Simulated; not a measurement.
Energy of fluorite ZrO2 (high-temperature phase) less that of ZrO2 (space group No. 14), by level of theory

No measured value is used here.

| level (code) | value (meV/atom) |
|---|---|
| LDA | (withheld) |
| PBE | 71 |
| PBEsol | 48 |
| PBE-D3(BJ) | (withheld) |
| PBE-D4 | 60 |
| r²SCAN | 56 |
| HSE06 | 57 |
| PBE0 | 57 |

### Question
Complete the blanks.

### Answer

- LDA, value (meV/atom): 32
- PBE-D3(BJ), value (meV/atom): 53

LDA, PBE, PBEsol, PBE-D3(BJ), PBE-D4, r²SCAN, HSE06, PBE0: symmetry holds this phase in the static calculation, where it need not be a minimum. Values are at the level's own equilibrium cell; PBE0 at the r²SCAN cell; HSE06 with fluorite at its own cell but the No. 14 phase at the r²SCAN cell. The program's density-functional and Hartree–Fock values are scalar-relativistic unless marked +SOC, with PAW data made under PBE.
